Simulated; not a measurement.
## Energy of RhSi2 (space group No. 191) less that of RhSi2 (space group No. 63), by level of theory

Both crystals are hypothetical: RhSi2 set in the AlB2 structure type (No. 191) and in the C49 type (No. 63). No measured value is used here.

```json
[
 {"level (code)": "PBE", "value (meV/atom)": "?"},
 {"level (code)": "PBEsol", "value (meV/atom)": "380"},
 {"level (code)": "PBE-D3(BJ)", "value (meV/atom)": "369"}
]
```

Question: Fill in the missing entries.

Answer: 
- PBE, value (meV/atom): 367

Each level is taken at its own relaxed cell. The program's density-functional and Hartree–Fock values are scalar-relativistic unless marked +SOC, with PAW data made under PBE.
